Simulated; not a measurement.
Start of a relaxation of diamond-type Sn, (001) cell, strained to Ge (held in plane at the lattice of Ge):

```xyz
4
Lattice="4.0777 0.0000 0.0000 0.0000 4.0777 0.0000 0.0000 0.0000 7.2612" Properties=species:S:1:pos:R:3 pbc="T T T"
Sn     0.0000     0.0000     0.0000
Sn     2.0388     0.0000     1.8153
Sn     2.0388     2.0388     3.6306
Sn     0.0000     2.0388     5.4459
```

Level of theory: PBE (plane waves to 420 eV, PAW). Scalar-relativistic, without spin–orbit coupling. Its k-point mesh 8×8×4, Fermi–Dirac width 0.01 eV.

Held fixed: cell quantities a, b, angles; free forces relaxed under 0.01 eV/Å.

Q: What does it relax into, and how much energy is released?

A: The energy falls by 0.201 eV, and the end has space group I4_1/amd, which the start had and the run cannot lower.

```xyz
4
Lattice="4.0777 0.0000 0.0000 0.0000 4.0777 0.0000 0.0000 0.0000 7.9387" Properties=species:S:1:pos:R:3 pbc="T T T"
Sn     0.0000     0.0000     0.0000
Sn     2.0388     0.0000     1.9847
Sn     2.0388     2.0388     3.9694
Sn     0.0000     2.0388     5.9541
```
